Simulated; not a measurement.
**BAs/BeS (001) superlattice on BAs, mixed-anion interfaces in a 2x1 pattern**

A (001) superlattice of 6 double layers of BAs and 6 of BeS (both in the zinc blende type), in-plane lattice that of BAs; at each interface one plane holds the two anions half and half, in a 2x1 pattern; the cell holds S12As12B12Be12.

Methods: PBE (plane waves to 420 eV, PAW); r2SCAN (plane waves to 500 eV, PAW). Geometries and values that name no level are of the first. Scalar-relativistic, without spin–orbit coupling; PBE gaps are too small against experiment. Its k-point mesh 4×7×1, Fermi–Dirac width 0.01 eV.

The period is 29.26 Å and the in-plane lattice vector is 6.802 Å. The strain of bulk BeS held on this lattice, in plane and along the normal is -1.36 %, then +1.04 %. The PBE gap of the superlattice over the mesh and listed points off it comes out as under 0.05 eV, far below the 1.2 eV that PBE gives for bulk BAs, and the slope of the mean potential energy in BAs comes out as -0.6 MV/cm × e. The slope of the mean potential energy in BeS is +0.8 MV/cm × e and the r2SCAN gap of the superlattice over the mesh and listed points off it is 0.12 eV.

```xyz
48
Lattice="6.8021 0.0000 0.0000 0.0000 3.4010 0.0000 0.0000 0.0000 29.2552" Properties=species:S:1:pos:R:3 pbc="T T T"
S      1.7005     0.0000    29.3224
As     5.1016     0.0000     0.0636
B      1.7005     1.7005     1.2262
B      5.1016     1.7005     1.2411
As    -0.0085     1.7005     2.4283
As     3.4095     1.7005     2.4283
B      0.0262     0.0000     3.6297
B      3.3748     0.0000     3.6297
As     1.7005     0.0000     4.8505
As     5.1016     0.0000     4.8127
B      1.7005     1.7005     6.0487
B      5.1016     1.7005     6.0187
As    -0.0097     1.7005     7.2353
As     3.4107     1.7005     7.2353
B     -0.0094     0.0000     8.4374
B      3.4104     0.0000     8.4374
As     1.7005     0.0000     9.6185
As     5.1016     0.0000     9.6598
B      1.7005     1.7005    10.8107
B      5.1016     1.7005    10.8737
As     0.0317     1.7005    12.0428
As     3.3693     1.7005    12.0428
B      0.0199     0.0000    13.2451
B      3.3811     0.0000    13.2451
S      1.7005     0.0000    14.3709
As     5.1016     0.0000    14.4525
Be     1.7005     1.7005    15.6923
Be     5.1016     1.7005    15.7576
S      0.0283     1.7005    16.9364
S      3.3727     1.7005    16.9364
Be     0.0255     0.0000    18.1711
Be     3.3756     0.0000    18.1711
S      1.7005     0.0000    19.4239
S      5.1016     0.0000    19.3771
Be     1.7005     1.7005    20.6508
Be     5.1016     1.7005    20.6171
S     -0.0114     1.7005    21.8639
S      3.4124     1.7005    21.8639
Be    -0.0106     0.0000    23.0971
Be     3.4117     0.0000    23.0971
S      1.7005     0.0000    24.3035
S      5.1016     0.0000    24.3512
Be     1.7005     1.7005    25.5286
Be     5.1016     1.7005    25.5915
S      0.0382     1.7005    26.7911
S      3.3628     1.7005    26.7911
Be     0.0215     0.0000    28.0109
Be     3.3796     0.0000    28.0109
```
